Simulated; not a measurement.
We consider SrCuO2 (Cmcm, No. 63), described by PBEsol (plane waves, PAW).

Numerical settings: plane-wave cutoff 520 eV, 16×16×14 k mesh (along the axes of the cell as run), Fermi–Dirac smearing 0.05 eV, no spin polarisation, scalar-relativistic PAW data made under PBE.

Shape and atoms are relaxed at each volume.

Pressure at four volumes; x = ln(V/14.019 Å³). One pressure is withheld.

```csv
V (Å³/atom),x,P (GPa)
13.458,-0.0408,3.91
14.019,0.0000,-0.01
14.299,0.0198,-1.68
14.579,0.0392,?
```

Pass a parabola P(x) through the three rows shown, estimate the bulk modulus and its pressure derivative near zero pressure, and predict the withheld pressure.

Slopes between the rows: (-0.01 − (3.91))/(0.0000 − (-0.0408)) = -96.08 and (-1.68 − (-0.01))/(0.0198 − (0.0000)) = -84.34 GPa. Their difference over the span 0.0606 is c = 11.74/0.0606 = 193.7 GPa, so P(x) = 3.91 + (-96.08)(x − (-0.0408)) + 193.7 (x − (-0.0408))(x − (0.0000)). At the middle row B = −dP/dx = −[-96.08 + 193.7 × 0.0408] = 88.2 GPa, and B′ = dB/dP = 2c/B = 4.4. At x = 0.0392 the parabola gives -3.17 GPa; the run gives -3.18 GPa. The Birch–Murnaghan fit to the energies at all volumes has B0 = 88.0 GPa and B′ = 4.3.

Note: the run has no spin polarisation, so it can have missed a magnetic state; the magnetic order was assumed, not searched for or taken from measurement; functionals without U or exact exchange can leave correlated insulators metallic, so the missing gap need not be real.

The program is a code for electronic structure.
